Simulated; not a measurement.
# BaS3 (P-42₁m, No. 113): properties by level of theory

```tsv
level (code)	lattice parameter a (Å)	lattice parameter c (Å)
PBE	6.957	4.214
PBEsol+SOC	6.792	4.100
HSE06	…	4.209
PBE0	…	4.207
```

Question: Complete the blanks.

Answer: 
- HSE06, lattice parameter a (Å): 6.912
- PBE0, lattice parameter a (Å): 6.907

The program's density-functional and Hartree–Fock values are scalar-relativistic unless marked +SOC, with PAW data made under PBE.
